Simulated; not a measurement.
**Unnamed-code run on NiTe2 (P-3m1, 3 atoms in the cell): self-consistent single point**

Method of the run: PBEsol, PAW files made with PBE (plane waves; the unnamed code).

This input was run:

Unnamed-code input:
```yaml
# NiTe2
crystal:
  lattice:
    - [3.922327, 0.000000, 0.000000]
    - [-1.961164, 3.396835, 0.000000]
    - [0.000000, 0.000000, 5.437988]
  atoms:
    - { symbol: Ni, position: [0.000000, 0.000000, 0.000000] }
    - { symbol: Te, position: [0.333333, 0.666667, 0.241920] }
    - { symbol: Te, position: [0.666667, 0.333333, 0.758080] }
basis:
  ecutwfc: 420.0 eV
kpoints:
  mp_grid: { grid: [10, 10, 7] }
hamiltonian:
  xc: pbesol
  pseudopotentials: { paw: { folder: ./paw }, kind: paw }
scf:
  occupations: { method: fermi_dirac, width: 0.1 eV }
output:
  forces: true
  eigenvalues: true
  stress: true
```

Output, abridged:

```
WARN the atoms were moved onto the symmetric positions of the space group found under crystal.symmetry.tolerance 1.0e-5 (fractional …
Pseudopotentials: kind: paw
Pseudopotential: Ni, paw, valence charge 18
Pseudopotential: Te, paw, valence charge 16
Crystal: 3 atoms, lattice volume = 72.453 Å³
Basis set: ecut = 420 eV, 1447 PW (Γ), exchange–correlation on 54×54×80 points (8 copies of the dense FFT grid, shifted against one another)
Bands: 30, of which v1, the nominal top of the filled ones, is band 25 counted from 1 (24 counted from 0)
Symmetry: 12 space group operations
Space group: P-3m1 (ITA 164), of the structure as read, at distance tolerance 4.2e-5 Å
k-points: 80 of 700
PAW frozen core: Ni, regenerated for the run's functional, and the local potential with it
PAW frozen core: Te, regenerated for the run's functional, and the local potential with it
Initial density: superposition of atomic densities (chi_scale 0.1, normalization cell, long waves kept (reshape's long-wave potential 0.01 eV rms))
Initial wavefunctions: pseudopotential atomic-orbital guess
Eigensolver: davidson
Functional: x = pbesol(κ = 0.804, μ = 0.12345679012345678), c = pbesol(β = 0.046)
SCF iter   1: F=—  HF=-19612.843915 eV  |F-HF|=—  |Δ(HF+E_count)|=         —  Δρ=1.87e-1  dr2=2.66e1  ethr=3.10e-3  ⟨swp⟩=7.3  Hψ=10963  notcnv=0
all-band conjugate gradients solve this SCF's bands
preconditioner: auto → LDOS
SCF iter   2: F=—  HF=-19621.318027 eV  |F-HF|=—  |Δ(HF+E_count)|=    8.47e0  Δρ=5.31e-1  dr2=1.52e2  ethr=3.10e-3  ⟨swp⟩=4.3  Hψ=6445  notcnv=0  recentre
SCF iter   3: F=—  HF=-19609.868288 eV  |F-HF|=—  |Δ(HF+E_count)|=    1.14e1  Δρ=1.16e-1  dr2=9.00e0  ethr=3.10e-3  ⟨swp⟩=4.0  Hψ=6801  notcnv=0
SCF iter   4: F=—  HF=-19608.881093 eV  |F-HF|=—  |Δ(HF+E_count)|=   9.87e-1  Δρ=9.43e-3  dr2=3.61e-2  ethr=3.10e-3  ⟨swp⟩=2.9  Hψ=4104  notcnv=0
SCF iter   5: F=—  HF=-19608.886623 eV  |F-HF|=—  |Δ(HF+E_count)|=   5.53e-3  Δρ=1.41e-2  dr2=1.73e-1  ethr=7.22e-5  ⟨swp⟩=2.0  Hψ=5441  notcnv=0
SCF iter   6: F=—  HF=-19608.871723 eV  |F-HF|=—  |Δ(HF+E_count)|=   1.49e-2  Δρ=2.75e-3  dr2=8.75e-3  ethr=7.22e-5  ⟨swp⟩=2.0  Hψ=3584  notcnv=0
SCF iter   7: F=—  HF=-19608.870715 eV  |F-HF|=—  |Δ(HF+E_count)|=   1.01e-3  Δρ=6.91e-4  dr2=2.61e-4  ethr=1.75e-5  ⟨swp⟩=1.1  Hψ=2584  notcnv=0
SCF iter   8: F=—  HF=-19608.870717 eV  |F-HF|=—  |Δ(HF+E_count)|=   1.85e-6  Δρ=2.22e-4  dr2=3.60e-5  ethr=5.21e-7  ⟨swp⟩=1.7  Hψ=2654  notcnv=0
SCF iter   9: F=—  HF=-19608.870689 eV  |F-HF|=—  |Δ(HF+E_count)|=   2.80e-5  Δρ=1.50e-4  dr2=1.27e-5  ethr=7.19e-8  ⟨swp⟩=2.0  Hψ=2728  notcnv=0
SCF iter  10: F=—  HF=-19608.870688 eV  |F-HF|=—  |Δ(HF+E_count)|=   5.53e-7  Δρ=8.85e-5  dr2=4.75e-6  ethr=2.54e-8  ⟨swp⟩=1.0  Hψ=2400  notcnv=0
SCF iter  11: F=-19608.870688 eV  HF=-19608.870688 eV  |F-HF|=4.06e-8  |Δ(HF+E_count)|=   3.61e-7  Δρ=9.35e-6  dr2=4.77e-8  ethr=2.00e-10  ⟨swp⟩=5.2  Hψ=11469  notcnv=0
SCF 1 converged in 11 iterations: F = -19608.870688 eV  dr2 = 4.77e-8
SCF converged after 11 iterations
Free energy (F): -19608.870688 eV
Harris-Foulkes:  -19608.870688 eV  (|F-HF|=4.06e-8)
Internal energy: -19608.811730 eV  (E = F + TS)
E sigma→0 (E₀):  -19608.841209 eV
Entropy (-TS):   -0.058958 eV (-19.653 meV/atom)
Fermi energy:    11.101458 eV
--- Per-component energies (eV) ---
  E_band       = -869.501122
  E_kinetic    = 684.321311
  E_local      = -7363.548870  (includes V_loc(G=0)·N_el)
  E_nonlocal   = 19.957556
  E_hartree    = 3763.025205
  E_xc         = -355.047212
  E_vxc        = -348.924317  (∫ρ·V_xc dr)
  E_paw        = -10808.060389  (= ΣΔE_a)
  E_vpaw       = -1387.338032  (= ΣTr[D̂ρ^β])
  E_aug_tail   = 0.001066  (compensation charges beyond the density's cutoff)
  E_ewald      = -5550.407309
  E_core_change = 0.946912  (= ΣΔE_core)
  E_smearing   = -0.058958  (= −TS)
  E_closure    = -0.000000  (closes the sum)
  Σ components = -19608.870688   (vs F -19608.870688, Δ=0.00e0)
--- Forces (eV/Å), atoms counted from 1 ---
  atom   1  Ni     0.00000000     0.00000000     0.00000000
  atom   2  Te    -0.00000000    -0.00000000    -0.30695821
  atom   3  Te     0.00000000     0.00000000     0.30695821
  max |Σ_I F_I| component: 5.55e-17 eV/Å
--- Stress (GPa, compression-positive) ---
       -5.929868       0.000000      -0.000000
       -0.000000      -5.929868       0.000000
       -0.000000       0.000000      -5.310523
  P = ⅓ Tr σ = -5.7234 GPa (-57.234 kbar)
  The stress holds the Pulay correction. Without it, at fixed plane waves, as pw.x and ABINIT print it: P = -5.7663 GPa
--- Band table (eV; the first three rows and the last of 80) ---
  k-point 0: bands = ["-92.0032", "-52.5769", "-52.5769", "-52.5126", "-26.0266", "-26.0257", "-26.0257", "-26.0248", "-26.0088", "-26.0088", "-25.9894", "-25.9894", "-25.9882", "-25.9882", "-2.3253", "0.6464", "5.3941", "7.6219", "7.6219", [...]
  k-point 1: bands = ["-92.0032", "-52.5769", "-52.5769", "-52.5126", "-26.0266", "-26.0251", "-26.0251", "-26.0248", "-26.0098", "-26.0098", "-25.9895", "-25.9895", "-25.9877", "-25.9877", "-2.2474", "0.4032", "5.7755", "7.6364", "7.6364", [...]
  k-point 2: bands = ["-92.0032", "-52.5769", "-52.5769", "-52.5126", "-26.0265", "-26.0249", "-26.0232", "-26.0232", "-26.0125", "-26.0125", "-25.9895", "-25.9895", "-25.9870", "-25.9870", "-2.0284", "-0.1278", "6.7016", "7.6698", "7.6698", [...]
  k-point 79: bands = ["-92.0031", "-52.5772", "-52.5771", "-52.5126", "-26.0281", "-26.0277", "-26.0228", "-26.0139", "-26.0133", "-26.0127", "-25.9876", "-25.9863", "-25.9856", "-25.9840", "-0.0207", "0.1243", "5.8096", "5.9638", "6.4419", [...]
```

The run converged in 11 iterations.

The starting cell comes from a database of computed structures (which also holds hypothetical and non-ambient phases and stackings), without a prior relaxation at this level. Its lattice was rescaled by a random factor within 2.5 % of one. Spin-orbit coupling is off. Spin polarisation is off, so a magnetic state, if there is one, cannot be reached. With a pressure of about -6 GPa the cell is away from its equilibrium volume at this level. The unnamed code's pressure includes its estimate of the finite-basis (Pulay) stress.
